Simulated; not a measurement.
```
CELL_PARAMETERS angstrom
      4.23747     0.00000     0.00000
      0.00000     5.98996     0.00000
      0.00000     0.00000    28.75904
ATOMIC_POSITIONS crystal
  Ga 0.00000 0.98082 0.99782
  As 0.50000 0.21484 0.00020
  Ga 0.50000 0.47324 0.06808
  As 0.00000 0.71629 0.06643
  Ga 0.00000 0.97327 0.13626
  As 0.50000 0.21700 0.13712
  Ga 0.50000 0.47322 0.20611
  As 0.00000 0.71734 0.20611
  Ga 0.00000 0.97327 0.27595
  As 0.50000 0.21700 0.27509
  Ga 0.50000 0.47324 0.34414
  As 0.00000 0.71629 0.34578
  Ga 0.00000 0.98082 0.41439
  As 0.50000 0.21484 0.41201
  Hg 0.50000 0.50073 0.47991
  S  0.00000 0.77713 0.48413
  Hg 0.00000 0.03830 0.55876
  S  0.50000 0.28515 0.55948
  Hg 0.50000 0.53514 0.63289
  S  0.00000 0.78451 0.63201
  Hg 0.00000 0.03321 0.70611
  S  0.50000 0.28337 0.70611
  Hg 0.50000 0.53514 0.77932
  S  0.00000 0.78451 0.78020
  Hg 0.00000 0.03830 0.85345
  S  0.50000 0.28515 0.85273
  Hg 0.50000 0.50073 0.93230
  S  0.00000 0.77713 0.92808
```

Values marked by level come from PBE (plane waves to 420 eV, PAW); HSE06 (plane waves to 420 eV, PAW); HSE06 with spin-orbit coupling (plane waves to 420 eV, PAW). Geometries and values that name no level are of the first. Values not marked SOC have no spin–orbit coupling. Its k-point mesh 7×5×1, Fermi–Dirac width 0.01 eV. HSE06 ran on meshes of its own (4×3×1, 5×4×5, 4×3×4); its edges and gaps are taken over the mesh and over extra points off it, mostly where PBE has its edges.

**Question.** This cell holds two materials in layers. Name them, and give its gap and band alignment.

**Answer.** A (110) superlattice of 7 layers of GaAs and 7 of HgS (both in the zinc blende type), in-plane lattice that of HgS; the cell holds Ga7As7Hg7S7 (HgS held in this type, which need not be the stable form). Offsets are the edge of HgS less that of GaAs.
strain of bulk GaAs held on this lattice, in plane and along the normal: +4.30 and +4.25 %, then -1.68 %
PBE gap of the superlattice over the mesh and listed points off it: under 0.05 eV
HSE06 gap of the superlattice over the mesh and listed points off it: 0.34 eV
HSE06+SOC gap of the superlattice over the mesh and listed points off it: 0.31 eV
valence offset with the HSE06 line-up: -0.67 eV
conduction offset with the HSE06 line-up: -0.54 eV
valence offset (HSE06+SOC): -0.66 eV
conduction offset (HSE06+SOC): -0.54 eV
alignment of the bulk band edges (HSE06+SOC): type III (broken gap); the superlattice itself still has a gap, since confinement in such thin layers moves its edges apart
